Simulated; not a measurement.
We look at the energy of the reaction as written. Reaction: 4 cell B + 1/2 O2 (gas) → cell A. A negative value means that the right-hand side lies lower.

Cell A: a slab of BAs (zinc blende, F-43m) cut along (110), 65 atoms, rectangular cell of 13.60 × 9.62 Å (130.8 Å²), symmetry P1 within 0.02 Å, 6.0 Å thick under 16 Å of vacuum, in-plane vectors held at the crystal's; planes from bottom to top: As8 | B8 | B8As8 × 2 | B8As8O; added, foreign or displaced atoms, above the top plane and within the planes: B bound to 3 As at 2.00–2.02 Å; BAsO bound through O to 1 B at 1.33 Å; B bound to 3 As at 2.01–2.05 Å; B bound to 3 As at 2.01–2.02 Å; spin state with PBE: run without spin, k-point mesh 2×3×1.
```
CELL_PARAMETERS angstrom
     13.60283     0.00000     0.00000
      0.00000     9.61865     0.00000
      0.00000     0.00000    22.17649
ATOMIC_POSITIONS crystal
  B  0.43831 0.14661 0.37908
  B  0.31271 0.36731 0.43719
  B  0.06298 0.36674 0.43498
  B  0.18798 0.14731 0.37820
  As 0.18801 0.99078 0.43797
  As 0.31339 0.25108 0.35435
  As 0.06303 0.24994 0.35207
  As 0.43793 0.99131 0.43959
  B  0.18809 0.11813 0.51608
  B  0.05850 0.39682 0.57116
  B  0.30148 0.40210 0.57428
  B  0.43902 0.12019 0.51775
  As 0.43793 0.99837 0.59896
  As 0.06251 0.23896 0.51273
  As 0.31265 0.24220 0.51588
  As 0.18695 0.99969 0.59851
  B  0.43821 0.64548 0.38064
  B  0.31330 0.86902 0.43654
  B  0.06276 0.86913 0.43483
  B  0.18814 0.64672 0.37812
  As 0.18764 0.48924 0.43723
  As 0.31398 0.74968 0.35445
  As 0.06344 0.75024 0.35257
  As 0.43815 0.48741 0.44015
  B  0.18560 0.61952 0.51382
  B  0.06218 0.89657 0.57272
  B  0.31218 0.89607 0.57380
  B  0.43607 0.61316 0.51840
  As 0.41018 0.52410 0.60616
  As 0.06161 0.74166 0.51212
  As 0.31162 0.73968 0.51404
  As 0.17800 0.50575 0.59728
  B  0.93755 0.14649 0.37686
  B  0.81318 0.36622 0.43480
  B  0.56341 0.36506 0.43654
  B  0.68710 0.14485 0.37745
  As 0.68787 0.98782 0.43720
  As 0.81212 0.24869 0.35201
  As 0.56248 0.24988 0.35277
  As 0.93747 0.98966 0.43642
  B  0.68959 0.11630 0.51422
  B  0.57887 0.37261 0.58588
  B  0.81558 0.39724 0.57226
  B  0.93796 0.11665 0.51433
  As 0.93734 0.00032 0.59749
  As 0.56578 0.23922 0.51293
  As 0.81377 0.23982 0.51264
  As 0.68813 0.00021 0.59735
  B  0.93819 0.64596 0.37709
  B  0.81281 0.86647 0.43469
  B  0.56205 0.86654 0.43815
  B  0.68789 0.64548 0.37855
  As 0.68809 0.48766 0.43755
  As 0.81258 0.74822 0.35226
  As 0.56219 0.74983 0.35502
  As 0.93793 0.48881 0.43643
  B  0.68905 0.61404 0.51555
  B  0.56292 0.89518 0.57371
  B  0.81267 0.89593 0.57244
  B  0.93757 0.61793 0.51392
  As 0.93778 0.50205 0.59747
  As 0.56273 0.73543 0.51579
  As 0.81239 0.73938 0.51257
  As 0.69677 0.50417 0.59964
  O  0.50364 0.38242 0.62378
```

Cell B: a slab of BAs (zinc blende, F-43m) cut along (110), 16 atoms, rectangular cell of 6.80 × 4.81 Å (32.7 Å²), symmetry Pmn2₁ within 0.02 Å, 5.5 Å thick under 16 Å of vacuum, in-plane vectors held at the crystal's; planes from bottom to top: As2 | B2 | B2As2 × 2 | B2 | As2; all atoms within 0.5 Å of the crystal's sites, in a cell too small to show a reconstruction; spin state with PBE: run without spin, k-point mesh 5×6×1.
```
CELL_PARAMETERS angstrom
      6.80142     0.00000     0.00000
      0.00000     4.80933     0.00000
      0.00000     0.00000    21.10106
ATOMIC_POSITIONS crystal
  B  0.87500 0.29118 0.39723
  B  0.62500 0.73234 0.45810
  B  0.12500 0.73234 0.45810
  B  0.37500 0.29118 0.39723
  As 0.37500 0.97756 0.46002
  As 0.62500 0.49891 0.37081
  As 0.12500 0.49891 0.37081
  As 0.87500 0.97756 0.46002
  B  0.37500 0.23234 0.54190
  B  0.12500 0.79118 0.60277
  B  0.62500 0.79118 0.60277
  B  0.87500 0.23234 0.54190
  As 0.87500 0.99891 0.62919
  As 0.12500 0.47756 0.53998
  As 0.62500 0.47756 0.53998
  As 0.37500 0.99891 0.62919
```

Reference: an isolated O2 molecule (triplet) in a box of 11 × 11 × 13 Å.

All numbers come from an electronic-structure code, plane waves with PAW, the program's default PAW set, cutoff 420 eV, 500 eV for r2SCAN. The structures are at rest with PBE, within the held lattices; other levels are single points on them. HSE06 runs on coarser k-point meshes, mended by the PBE difference between the two meshes. Neutral cells; Fermi-Dirac smearing of at most 0.05 eV in the solids, energies taken to zero width. The lattices are those relaxed with PBE, so at other levels the solids can be strained, which adds to the spread. Larger cells are relaxed on a coarser mesh till forces fall under 0.03 eV/Å, which some starts already meet. A dispersion term (D3(BJ), or D4 for r2SCAN) was computed beside these levels and is taken off wherever the name lacks it. Static lattices, no vibrational contributions. No structure search was made; lower ones may exist. Values are for these cell sizes. The cells' k-point meshes differ in density, so the last digit is unsettled.

### Question
What value does r2SCAN give?

### Answer
-2.77 eV, for 4 cell B + 1/2 O2 (gas) → cell A.

### Question
How does the value move with the functional?

### Answer
```tsv
Method	value (eV)	less r2SCAN
PBE	-2.67	0.10
HSE06	-2.71	0.06
```

The levels shown span 0.10 eV, from r2SCAN (-2.77) to PBE (-2.67).
